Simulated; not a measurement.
The parent structure is Li in the fcc (Cu type) structure (space group Fm-3m, No. 225).

```
CELL_PARAMETERS angstrom
      0.00000     2.16042     2.16042
      2.16042     0.00000     2.16042
      2.16042     2.16042     0.00000
ATOMIC_POSITIONS crystal
  Li 0.00000 0.00000 0.00000
```

The other end (x = 1) is Na in the fcc (Cu type) structure (space group Fm-3m, No. 225; known for Na at high pressure, here relaxed at zero pressure): 36.38 Å³/atom, gap zero; this end is not the ambient phase, which is bcc.

Computed with PBEsol, PAW, 420 eV (no SOC).

For the base:

The shortest interatomic distance is 3.055 Å.

Now apply this change: a fraction x = 0.333 of the Li sites is given to Na, ordered in a cell of 3 atoms (starting symmetry I4/mmm) and fully relaxed.

Tabulated Pauling electronegativity and covalent radius: Li 0.98, 1.28 Å; Na 0.93, 1.66 Å.

Starting cell:

```xyz
3
Lattice="0.0000 -2.3384 -2.3384 0.0000 -2.3384 2.3384 -7.0151 2.3384 0.0000" Properties=species:S:1:pos:R:3 pbc="T T T"
Na     0.0000     0.0000     0.0000
Li    -4.6767     0.0000     0.0000
Li    -2.3384    -2.3384     0.0000
```

Q: Estimate the effect on the shortest interatomic distance and mixing energy.

A: The shortest interatomic distance shrinks by 0.026 Å to 3.029 Å; the mixing energy amounts to +0.04 eV/atom (to 0.01 eV only: unlike meshes or grids) (against fcc Li and fcc Na).

Each cell is one ordered arrangement of few atoms, which overstates ordering effects compared with a random alloy. Stability against distortions was not tested. This is not the structure that Li has at room temperature and ambient pressure.
